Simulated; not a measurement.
β-phase GaSe (model structure), treated with r²SCAN-D4 (PAW).

Run with plane-wave cutoff 500 eV, 12×12×2 k mesh (along the axes of the cell as run), gaussian smearing 0.02 eV, scalar-relativistic PAW data made under PBE.

Cell (relaxed at this level):

```cif
data_Ga4Se4
_chemical_formula_sum 'Ga4 Se4'
_space_group_name_H-M_alt 'P63/mmc'
_space_group_IT_number 194
_space_group_name_Hall '-P 6c 2c'
_cell_length_a 3.75576
_cell_length_b 3.75576
_cell_length_c 16.17136
_cell_angle_alpha 90.000
_cell_angle_beta 90.000
_cell_angle_gamma 120.000
loop_
_atom_site_label
_atom_site_type_symbol
_atom_site_symmetry_multiplicity
_atom_site_Wyckoff_symbol
_atom_site_fract_x
_atom_site_fract_y
_atom_site_fract_z
_atom_site_occupancy
Ga1 Ga 4 f 0.33333 0.66667 0.17483 1
Se1 Se 4 f 0.66667 0.33333 0.10344 1
```

Q: Predict the band gap.

A: 
* **band gap**: 1.50 eV (on the SCF k mesh)

Spin–orbit coupling is not included.

Computing time: very roughly 4 core-minutes.

A model structure was made by putting elements into a prototype or built by hand; here it ended with the formula and space group of a phase in our tables.
